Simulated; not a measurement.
The parent structure is GeS in the GeS type structure (space group Pnma, No. 62; a = 10.6609 Å, b = 3.6812 Å, c = 4.3557 Å; layered, stacked along the Cartesian x axis).

Now apply this change: the layers are restacked (one layer a cell, next layer not shifted, start Pmn2_1; a/√3 is a third of the long diagonal of a hexagonal layer's cell, and shifts in brackets are in units of the in-plane vectors) and relaxed.

Levels (PAW): PBE-D3(BJ) (420 eV, no SOC); PBE+SOC (420 eV, spin-orbit coupling included).

The geometry is relaxed with PBE-D3(BJ). The restacked cell has its own axes: a = 3.73 Å and c = 4.19 Å lie in the layer, and b = 5.67 Å is the stacking direction.

| Item | Result |
|---|---|
| PBE-D3(BJ) gap character | indirect, Γ–Z (78 % along) → S–Y (18 % along) |
| PBE-D3(BJ) width of the top valence band | 2.75 eV |
| PBE-D3(BJ) band gap | 1.04 eV |

Question: What does PBE+SOC give at this geometry for the gap character, width of the top valence band, band gap and electron mass?

Answer: The gap character (in this cell's own zone, which can be folded) is still indirect, Γ–Z (78 % along) → S–Y (18 % along); the width of the top valence band decreases by 0.022 eV, from 2.75 eV to 2.72 eV; the band gap decreases by 0.02 eV, from 1.04 eV to 1.02 eV; the electron mass amounts to 0.25 mₑ along a, 1.8 mₑ along b, 0.19 mₑ along c (off the special points).

Single points use the geometry relaxed with PBE-D3(BJ). The spin-orbit shifts are approximate. Masses are band curvatures over ±0.01 Å⁻¹ around the edge. No phonon test of stability was made. The D3 term's C6 switches between coordination references near this geometry, which can add small steps to energies. k-point labels follow each cell's own Brillouin zone.
